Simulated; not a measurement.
For TaS2 (P6₃/mmc, No. 194, 6 atoms in the cell; start mp-1072086; a hypothetical stacking of trigonal-prismatic layers, with S directly above S across the van der Waals gap, unlike the measured 2H phase, where they are staggered), LDA (PAW) gives:

```
Quantity                Value
-------------------  --------
lattice parameter a   3.271 Å
lattice parameter c  12.958 Å
```

**Question.** What does PBEsol (PAW) give for the same quantities?

**Answer.** 
- lattice constant a: 3.296 Å (rises by 0.8 %)
- lattice parameter c: 13.682 Å (goes up by 5.6 %)

Changes are worked out from the printed values.

Unless a cell is named, each level is at its own relaxed cell (LDA 20.01, PBEsol 21.46 Å³/atom).

Levels without +SOC leave out spin–orbit coupling, which shifts energies and cells of such heavy elements.

Caveats: the relaxation could not lower the start's symmetry, so the cell can be a saddle point above a distorted one (LDA, PBEsol). The program's density-functional and Hartree–Fock values are scalar-relativistic unless marked +SOC, with PAW data made under PBE.

A start named mp-… is a Materials Project structure, which need not be a measured phase.
